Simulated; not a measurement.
A structure of Au 3C slid on a slip plane off equilibrium:

```xyz
9
Lattice="2.9401 0.0000 0.0000 -1.4700 2.5462 0.0000 0.0000 1.0185 21.6050" Properties=species:S:1:pos:R:3 pbc="T T T"
Au     0.0000     0.0000     0.0000
Au     0.0000     1.6974     2.4006
Au     0.0000     3.3949     4.8011
Au     0.0000     0.0000     7.2017
Au     0.0000     1.6974     9.6022
Au     0.0000     3.3949    12.0028
Au     0.0000     0.0000    14.4034
Au     0.0000     1.6974    16.8039
Au     0.0000     3.3949    19.2045
```

All values below come from PBE (plane waves to 420 eV, PAW). Spin–orbit coupling is left out. Its k-point mesh 27×27×5, Fermi–Dirac width 0.1 eV.

Q: What forces act on the atoms (eV/Å, in the order given)?

A: 
```tsv
atom	Fx	Fy	Fz
Au1	0.000	-0.004	0.252
Au2	0.000	0.025	0.033
Au3	0.000	0.000	0.003
Au4	0.000	0.000	0.001
Au5	0.000	0.000	0.000
Au6	0.000	0.000	-0.001
Au7	0.000	0.000	-0.003
Au8	0.000	-0.025	-0.033
Au9	0.000	0.004	-0.252
```
